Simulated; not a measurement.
## The (112) surface of diamond (in the relaxation 1 C–C bonds formed; 1 C–C bonds broke), unpaired: 0 pairs of surface atoms bonded, no caps (bottom of the slab: built like the top, H on every dangling bond, free)

Calculation: PBE (plane waves to 420 eV, PAW).

Model: 62-atom slab, 10.6 Å thick at the start with caps and adatoms (thin: gaps and levels are the slab's own), 5x4x1 mesh, Fermi-Dirac 0.025 eV, dipole correction, 8 atoms held, the rest relaxed; no symmetry held; no spin (in PBE a spin-polarised start ends 0.61 eV a cell lower), no spin-orbit, no U. The slab shows no gap on its mesh. In PBE it lies 0.30 eV a 1x1 cell over the lowest computed structure of the same composition (unpaired: 0 pairs of surface atoms bonded, no caps, spin-polarised start).

* **work function of the top face**: 4.89 eV
* **energy released by relaxation**: 6.69 eV
* **cost**: around 90 core-minutes (rough)
